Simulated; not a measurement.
Cell of (GaP)4/(InP)5 zinc blende (111) superlattice on GaP, with its geometry taken from a PBE run:

```yaml
crystal:
  lattice:
    - [3.89351, 0.00000, 0.00000]
    - [-1.94675, 3.37188, 0.00000]
    - [0.00000, 0.00000, 30.72950]
  atoms:
    - { symbol: Ga, position: [0.00000, 0.00000, 0.99853] }
    - { symbol: P, position: [0.00000, 0.00000, 0.07607] }
    - { symbol: Ga, position: [0.33333, 0.66667, 0.10199] }
    - { symbol: P, position: [0.33333, 0.66667, 0.17950] }
    - { symbol: Ga, position: [0.66667, 0.33333, 0.20543] }
    - { symbol: P, position: [0.66667, 0.33333, 0.28295] }
    - { symbol: Ga, position: [0.00000, 0.00000, 0.30877] }
    - { symbol: P, position: [0.00000, 0.00000, 0.38582] }
    - { symbol: In, position: [0.33333, 0.66667, 0.42004] }
    - { symbol: P, position: [0.33333, 0.66667, 0.50285] }
    - { symbol: In, position: [0.66667, 0.33333, 0.53727] }
    - { symbol: P, position: [0.66667, 0.33333, 0.62011] }
    - { symbol: In, position: [0.00000, 0.00000, 0.65454] }
    - { symbol: P, position: [0.00000, 0.00000, 0.73739] }
    - { symbol: In, position: [0.33333, 0.66667, 0.77181] }
    - { symbol: P, position: [0.33333, 0.66667, 0.85465] }
    - { symbol: In, position: [0.66667, 0.33333, 0.88909] }
    - { symbol: P, position: [0.66667, 0.33333, 0.97256] }
```

These are PBE with spin-orbit coupling (plane waves to 420 eV, PAW) values and carry that method's errors.  Its k-point mesh 9×9×1, Fermi–Dirac width 0.01 eV.

Q: Give the plane-averaged electrostatic potential energy of an electron along the normal (the smooth PAW potential), about its mean over the cell.

A: (z (Å), V (eV)): (0.000, -1.39); (0.569, 2.68); (0.996, 5.95); (1.565, 4.60); (2.134, -3.58); (2.561, -6.43); (3.130, -1.74); (3.699, 2.29); (4.126, 5.77); (4.695, 5.09); (5.122, -0.87); (5.691, -6.39); (6.260, -2.12); (6.687, 0.87); (7.256, 5.54); (7.825, 5.49); (8.251, -0.06); (8.821, -6.28); (9.390, -2.54); (9.816, 0.61); (10.385, 5.36); (10.954, 5.99); (11.381, 1.04); (11.950, -4.72); (12.377, -5.36); (12.946, -3.97); (13.515, 0.56); (13.942, 5.36); (14.511, 6.13); (15.080, -0.51); (15.507, -4.50); (16.076, -5.06); (16.645, -3.62); (17.072, -0.03); (17.641, 5.88); (18.210, 5.58); (18.637, 0.14); (19.206, -4.95); (19.633, -5.21); (20.202, -3.84); (20.771, 1.14); (21.198, 5.61); (21.767, 5.85); (22.336, -1.24); (22.763, -4.78); (23.332, -4.98); (23.901, -3.44); (24.328, 0.51); (24.897, 6.03); (25.466, 5.15); (25.892, -0.62); (26.462, -5.19); (26.888, -5.14); (27.457, -3.71); (28.026, 1.65); (28.453, 5.69); (29.022, 5.32); (29.591, -2.42); (30.018, -6.38); (30.587, -2.61)
